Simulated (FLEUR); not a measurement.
Input and output of a self-consistent single point for ZnS (P6_3mc, 8 atoms in the cell) (FLEUR).

Computed with PBE, all-electron FLAPW (FLEUR), scalar-relativistic valence.

The change in words: lattice scaled by 0.98. Reference geometry:
```
CELL_PARAMETERS angstrom
      3.88551     0.00000     0.00000
     -1.94276     3.36495     0.00000
      0.00000     0.00000    12.70290
ATOMIC_POSITIONS crystal
  Zn 0.66667 0.33333 0.74993
  Zn 0.33333 0.66667 0.24993
  Zn 0.00000 0.00000 0.50000
  Zn 0.00000 0.00000 0.00000
  S  0.66667 0.33333 0.93773
  S  0.33333 0.66667 0.43773
  S  0.00000 0.00000 0.68734
  S  0.00000 0.00000 0.18734
```

Reference input (self-consistent single point, DFT, PBE, all-electron FLAPW (FLEUR), scalar-relativistic valence): Kmax = 4 1/bohr; GmaxXC = 16 1/bohr; xcFunctional = pbe; jspins = 1; l_soc = F; mode = hist; fermiSmearingEnergy = 0.0001 Htr; mesh (inpgen div1-3) = 5 5 2; inpgen gamma flag = true; Gmax = 16 1/bohr; numbands = 0; maxIterBroyd = 99. This run's input differs from it in these lines:

```diff
@@ -3,6 +3,6 @@
 &input film=f /
-1.0000000000 0.0000000126 0.0000000000
--0.5000000109 0.8660253975 0.0000000000
-0.0000000000 0.0000000000 3.2692999612
-7.3425493545
+1.0000000000 0.0000000187 0.0000000000
+-0.5000000162 0.8660253944 0.0000000000
+0.0000000000 0.0000000000 3.2692998595
+7.1956985563
 1.0 1.0 1.0
@@ -49,5 +49,5 @@
          <bravaisMatrix>
-            <row-1>    7.3425493545000000     0.0000000925161219     0.0000000000000000</row-1>
-            <row-2>   -3.6712747572837880     6.3588342233942310     0.0000000000000000</row-2>
-            <row-3>    0.0000000000000000     0.0000000000000000    24.0049963197759375</row-3>
+            <row-1>    7.1956985563000000     0.0000001345595630     0.0000000000000000</row-1>
+            <row-2>   -3.5978493947203165     6.2316576802032184     0.0000000000000000</row-2>
+            <row-3>    0.0000000000000000     0.0000000000000000    23.5248962791159428</row-3>
          </bravaisMatrix>
```

Output (repeated stretches shortened):

```
 Iteration:     1   Distance:      10.69027879 me/bohr^3
 Iteration:     2   Distance:       9.54158983 me/bohr^3
 Iteration:     3   Distance:       6.04069737 me/bohr^3
 Iteration:     4   Distance:       3.07925221 me/bohr^3
 Iteration:     5   Distance:       2.65156309 me/bohr^3
   [... 11 lines left out ...]
 Iteration:    17   Distance:       0.00002332 me/bohr^3
 Iteration:    18   Distance:       0.00003012 me/bohr^3
 Iteration:    19   Distance:       0.00001106 me/bohr^3
 Iteration:    20   Distance:       0.00000071 me/bohr^3
 Reset of history
 Run finished successfully
 Stop message:
   Structural relaxation: new displacements generated

[file out, last iteration]
             iter=     21
[...]
          total density-effective poten   -1.3930268340E+04
          total charge density-energy d   -3.8942688952E+02
 Updated energy parameters for spin:           1
[...]
 fermi energy and band-weighting factors:

[...]
FERMIE:
          first approx. to ef    (T=0)  :   0.156911 htr   (energy of the highest occ. eigenvalue)
          number of occ. states  (T=0)  :        360
          first approx. to seigv (T=0)  :  -3.369043 htr
          sum of weights of occ. states :  36.000000
          sum of semicore charge        :   0.000000 e
FERHIS:  Fermi-Energy by histogram:
          bandgap                     :   0.080497 htr
   [... lines left out ...]
          charge neutrality (T=0)     :   0.000000    (zero if the highest occ. eigenvalue is "entirely" occupied)
 Direct bandgap for spin            1 :    8.0496871986173890E-002  Htr
 ---->    free energy=                     -8781.5199360383 htr
   [... lines left out ...]
 TOTAL FORCE FOR ATOM TYPE=  2  X=  0.000   Y=  0.000   Z= 11.762
                       FX_TOT= 0.000000 FY_TOT= 0.000000 FZ_TOT= 0.000240
 TOTAL FORCE FOR ATOM TYPE=  3  X= -3.598   Y=  2.077   Z= -1.465
                       FX_TOT= 0.000000 FY_TOT= 0.000000 FZ_TOT=-0.000374
 TOTAL FORCE FOR ATOM TYPE=  4  X=  0.000   Y=  0.000   Z= -7.355
                       FX_TOT= 0.000000 FY_TOT= 0.000000 FZ_TOT=-0.000202
```

The run converged in 20 iterations. FLEUR gives forces in its relaxation mode, with a further iteration, so its stop message speaks of a relaxation. Against the reference run the free energy goes up by 3.5 meV/atom, the largest force goes from 0.012 to 0.019 eV/Å and the gap on the mesh goes from 1.925 to 2.190 eV.

The starting cell comes from a database of computed structures (which also holds hypothetical and non-ambient phases and stackings), without a prior relaxation at this level. Its lattice was rescaled by a random factor within 2.5 % of one. For this run, on top of that: lattice scaled by 0.98. Values depend on the basis (sphere radii, cutoffs, local orbitals), which need not be converged.

Cost on one core of a shared machine: roughly 9 min.
